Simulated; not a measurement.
For ZrAg (P4/nmm, No. 129), LDA (plane waves, PAW) gives:

```
Quantity                    Value
-------------------  ------------
lattice parameter a       3.416 Å
c axis length             6.448 Å
cohesive energy      5.69 eV/atom
```

Question: What does r²SCAN+rVV10 (plane waves, PAW) give for the same quantities?

Answer: 
- lattice constant a: 3.464 Å (increases by 1.4 %)
- lattice parameter c: 6.582 Å (rises by 2.1 %)
- cohesive energy: 4.70 eV/atom (shrinks by 0.99 eV/atom)

Changes are worked out from the printed values.

Unless a cell is named, each level is at its own relaxed cell (LDA 18.81, r²SCAN+rVV10 19.75 Å³/atom).

The program's density-functional and Hartree–Fock values are scalar-relativistic unless marked +SOC, with PAW data made under PBE.
